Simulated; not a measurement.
Seebeck coefficient (μV/K, mean over directions) of n-type ZnS (F-43m) against carrier density, the program with PBEsol with spin-orbit coupling, rigid bands. Computed gap 2.07 eV; densities at which minority carriers matter at this gap, or further valleys turn the trend, are left out. Conductivity mass 0.179 mₑ (harmonic mean over directions), N_c = 1.9e18 cm⁻³ at 300 K.

| electron density | 300 K | 500 K |
|---|---|---|
| 1e16 cm⁻³ | -662 | -730 |
| 1e17 cm⁻³ | -464 | -532 |
| 1e18 cm⁻³ | -270 | [?] |
| 3e18 cm⁻³ | [?] | -245 |
| 1e19 cm⁻³ | -104 | -155 |
| 3e19 cm⁻³ | [?] | -90 |
| 1e20 cm⁻³ | -28 | -46 |
| 3e20 cm⁻³ | -16 | -26 |

### Question
Complete the blanks.

### Answer

- 1e18 cm⁻³, 500 K: -336
- 3e18 cm⁻³, 300 K: -183
- 3e19 cm⁻³, 300 K: -56

Rigid bands with a gap fixed in temperature, one relaxation time for all states, no polarons or phonon drag, and whether or not such doping can be reached.
